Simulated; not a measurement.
Pd: response to strain

Take Pd in the fcc (Cu type) structure (space group Fm-3m, No. 225; a = 3.8414 Å; relaxed with 0.1 eV smearing) as the base.

Strains are applied to the cell and any free atomic positions relax.

All numbers come from LDA (PAW, no spin-orbit coupling).

Candidates:
(a) isotropic strain −0.50 %
(b) isotropic strain −2.00 %
(c) isotropic strain −1.50 %

Notes on the quantities. energy relative to the base: free energy F.

Q: Order them by energy relative to the base, lowest first, and estimate how many meV/atom each lies above it.

A: (a) isotropic strain −0.50 % (+2.3 meV/atom), (c) isotropic strain −1.50 % (+22 meV/atom), (b) isotropic strain −2.00 % (+39 meV/atom)

Stability against distortions was not tested. The final runs are not spin-polarised.
